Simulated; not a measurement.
# TlBiTe2, response to strain

Consider TlBiTe2 (space group R-3m, No. 166; a = 4.501 Å, c = 23.086 Å (hexagonal axes)). Axes: x lies along a and z along c of the hexagonal cell.

Strains are applied to the cell and any free atomic positions relax.

Calculations: Kohn–Sham DFT with the PBEsol functional, run with PAW and 420 eV plane waves, no SOC.

Notes on the quantities. pressure: mean of the normal stresses, compression positive; energy relative to the base: free energy F.

| change | pressure | volume per atom | energy relative to the base | band gap |
|---|---|---|---|---|
| base | 0.0 GPa | 33.75 Å³ | 0 meV/atom | 0.20 eV |
| isotropic strain −2.52 % | 3.3 GPa | 31.26 Å³ | +24 meV/atom | zero |
| isotropic strain −1.66 % | 2.02 GPa | 32.09 Å³ | +9.9 meV/atom | 0.10 eV |
| uniaxial strain ε_yy = −0.61 % | 0.23 GPa | 33.54 Å³ | +0.3 meV/atom | 0.20 eV |

Spin-orbit coupling, missing from the scalar runs, can matter with Bi, Te and Tl. No phonon test of stability was made. The final runs are not spin-polarised. Gaps under 0.05 eV, about the width of the smearing, are given as zero. A zero or small gap of TlBiTe2 can be the functional's error rather than a property of the material.
